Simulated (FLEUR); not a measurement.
Worked example: self-consistent single point of HfAl5Ni2 (I4/mmm, 8 atoms in the cell) in FLEUR.

Level of theory: LDA (Perdew-Zunger), all-electron FLAPW (FLEUR), scalar-relativistic valence run with FLEUR.

The change in words: lattice scaled by 0.98. Reference geometry:
```xyz
8
Lattice="-1.9901 1.9901 7.1993 1.9901 -1.9901 7.1993 1.9901 1.9901 -7.1993" Properties=species:S:1:pos:R:3 pbc="T T T"
Hf     0.0000     0.0000     0.0000
Al     0.0000     1.9901     2.1222
Al     1.9901     0.0000     5.0771
Al     1.9901     0.0000     2.1222
Al     0.0000     1.9901     5.0771
Al     0.0000     0.0000     7.1993
Ni     0.0000     0.0000     3.4568
Ni     0.0000     0.0000    10.9417
```

Reference input (self-consistent single point, DFT, LDA (Perdew-Zunger), all-electron FLAPW (FLEUR), scalar-relativistic valence): Kmax = 3.9 1/bohr; GmaxXC = 15.6 1/bohr; xcFunctional = pz; jspins = 1; l_soc = F; mode = hist; fermiSmearingEnergy = 0.00367493 Htr; mesh (inpgen div1-3) = 7 7 7; inpgen gamma flag = false; Gmax = 15.6 1/bohr; numbands = 0; maxIterBroyd = 25. This run's input differs from it in these lines:

```diff
@@ -3,5 +3,5 @@
 &input film=f /
--3.7607061661 3.7607061661 13.6046580459
-3.7607061661 -3.7607061661 13.6046580459
-3.7607061661 3.7607061661 -13.6046580459
+-3.6854912869 3.6854912869 13.3325658298
+3.6854912869 -3.6854912869 13.3325658298
+3.6854912869 3.6854912869 -13.3325658298
 1.0
@@ -50,5 +50,5 @@
          <bravaisMatrix>
-            <row-1>   -3.7607061660999999     3.7607061660999999    13.6046580459000008</row-1>
-            <row-2>    3.7607061660999999    -3.7607061660999999    13.6046580459000008</row-2>
-            <row-3>    3.7607061660999999     3.7607061660999999   -13.6046580459000008</row-3>
+            <row-1>   -3.6854912869000001     3.6854912869000001    13.3325658298000000</row-1>
+            <row-2>    3.6854912869000001    -3.6854912869000001    13.3325658298000000</row-2>
+            <row-3>    3.6854912869000001     3.6854912869000001   -13.3325658298000000</row-3>
          </bravaisMatrix>
```

Output, abridged:

```
 Iteration:     1   Distance:      16.37191864 me/bohr^3
 Iteration:     2   Distance:       9.54141955 me/bohr^3
 Iteration:     3   Distance:       6.87673041 me/bohr^3
 Iteration:     4   Distance:       7.98048230 me/bohr^3
 Iteration:     5   Distance:       2.41128458 me/bohr^3
   [... 12 lines left out ...]
 Iteration:    18   Distance:       0.00007241 me/bohr^3
 Iteration:    19   Distance:       0.00001994 me/bohr^3
 Iteration:    20   Distance:       0.00003088 me/bohr^3
 Iteration:    21   Distance:       0.00000261 me/bohr^3
 Reset of history
 Run finished successfully
 Stop message:
   Structural relaxation: new displacements generated

[file out, last iteration]
             iter=     22
[...]
          total density-effective poten   -3.2768758582E+04
          total charge density-energy d   -5.1203768412E+02
 Updated energy parameters for spin:           1
[...]
 fermi energy and band-weighting factors:

[...]
FERMIE:
          first approx. to ef    (T=0)  :   0.379919 htr   (energy of the highest occ. eigenvalue)
          number of occ. states  (T=0)  :       1455
          first approx. to seigv (T=0)  : -22.482343 htr
          sum of weights of occ. states :  36.510204
          sum of semicore charge        :   0.000000 e
FERHIS:  Fermi-Energy by histogram:
          bandgap                     :   0.004181 htr
   [... lines left out ...]
          charge neutrality (T=0)     :   0.020408    (zero if the highest occ. eigenvalue is "entirely" occupied)
     EF_NEWTON:  Adjust Fermi-Energy by Newton-Method.
 Direct bandgap for spin            1 :    1.3668068956237234E-002  Htr
 ---->    free energy=                    -19335.3554775036 htr
   [... lines left out ...]
 TOTAL FORCE FOR ATOM TYPE=  2  X=  3.685   Y=  0.000   Z= -9.402
                       FX_TOT= 0.000000 FY_TOT= 0.000000 FZ_TOT=-0.002265
 TOTAL FORCE FOR ATOM TYPE=  3  X=  0.000   Y=  0.000   Z= 13.333
                       FX_TOT= 0.000000 FY_TOT= 0.000000 FZ_TOT= 0.000000
 TOTAL FORCE FOR ATOM TYPE=  4  X=  0.000   Y=  0.000   Z=  6.402
                       FX_TOT= 0.000000 FY_TOT= 0.000000 FZ_TOT= 0.001961
```

The run converged in 21 iterations. FLEUR gives forces in its relaxation mode, with a further iteration, so its stop message speaks of a relaxation. Against the reference run the free energy rises by 1.9 meV/atom and the largest force goes from 0.089 to 0.116 eV/Å.

The starting cell comes from a database of computed structures (which also holds hypothetical and non-ambient phases and stackings), without a prior relaxation at this level. For this run, on top of that: lattice scaled by 0.98. Spin-orbit coupling is off. Spin polarisation is off. Values depend on the basis (sphere radii, cutoffs, local orbitals), which need not be converged. The log's line on a gap gives a spacing of levels on this mesh, which the program prints for metals too.

Cost on one core of a shared machine: roughly 8 min.
